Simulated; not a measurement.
A structure of GaS on GaS (facing atoms over hollows or bridges) off equilibrium:

```
CELL_PARAMETERS angstrom
      3.59134     0.00000     0.00000
     -1.79567     3.11019     0.00000
      0.00000     0.00000    30.38000
ATOMIC_POSITIONS crystal
  S  0.66667 0.33333 0.29625
  Ga 0.33333 0.66667 0.33213
  Ga 0.33333 0.66667 0.41310
  S  0.66667 0.33333 0.44898
  S  0.00000 0.00000 0.55102
  Ga 0.33333 0.66667 0.58690
  Ga 0.33333 0.66667 0.66787
  S  0.00000 0.00000 0.70375
```

These are PBE (plane waves to 420 eV, PAW) values and carry that method's errors. Spin–orbit coupling is left out. Its k-point mesh 9×9×1, Fermi–Dirac width 0.01 eV. A dipole correction is on.

Question: What forces act on the atoms (eV/Å, in the order given)?

Answer: 
```json
[
 {"atom": "S1", "Fx": "0.000", "Fy": "0.000", "Fz": "-0.099"},
 {"atom": "Ga2", "Fx": "0.000", "Fy": "0.000", "Fz": "0.025"},
 {"atom": "Ga3", "Fx": "0.000", "Fy": "0.000", "Fz": "-0.048"},
 {"atom": "S4", "Fx": "0.000", "Fy": "0.000", "Fz": "-0.023"},
 {"atom": "S5", "Fx": "0.000", "Fy": "0.000", "Fz": "0.023"},
 {"atom": "Ga6", "Fx": "0.000", "Fy": "0.000", "Fz": "0.048"},
 {"atom": "Ga7", "Fx": "0.000", "Fy": "0.000", "Fz": "-0.025"},
 {"atom": "S8", "Fx": "0.000", "Fy": "0.000", "Fz": "0.099"}
]
```
